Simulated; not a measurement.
Reference: ZnSe (P6_3mc), PBEsol with spin-orbit coupling, rigid bands (plane waves, PAW); axes and stresses refer to this cell.

```
CELL_PARAMETERS angstrom
      3.97607     0.00000     0.00000
     -1.98803     3.44338     0.00000
      0.00000     0.00000     6.53303
ATOMIC_POSITIONS crystal
  Zn 0.33333 0.66667 0.00049
  Zn 0.66667 0.33333 0.50049
  Se 0.33333 0.66667 0.37451
  Se 0.66667 0.33333 0.87451
```

The electron mass along x is 0.108 mₑ, the electron mass along z is 0.096 mₑ and the Seebeck coefficient, p-type 1e19 cm⁻³ comes out as 285 μV/K.

Problem. Change: hydrostatic pressure -2 GPa. What happens to electron mass along x, electron mass along z, Seebeck coefficient, p-type 1e19 cm⁻³?

Solution. electron mass along x falls to 0.101 mₑ; electron mass along z shrinks to 0.091 mₑ; Seebeck coefficient, p-type 1e19 cm⁻³ grows to 294 μV/K.

Problem. Change: uniaxial stress zz = -1 GPa (compression positive). What happens to electron mass along x, electron mass along z, Seebeck coefficient, p-type 1e19 cm⁻³?

Solution. electron mass along x moves little, to 0.107 mₑ; electron mass along z moves little, to 0.094 mₑ; Seebeck coefficient, p-type 1e19 cm⁻³ decreases to 258 μV/K.

Masses are for dilute carriers at 300 K, harmonic means over directions unless an axis is named. Seebeck coefficients are for the stated density at 300 K, with one relaxation time for all states and whether or not that doping can be reached. Stresses and pressures are the targets of the relaxation.  The structure type is held under load, also where the real crystal would transform.

ZnSe (P6_3mc) is not the form stable at room temperature and pressure; it is a metastable, high-pressure, high- or low-temperature or hypothetical form.
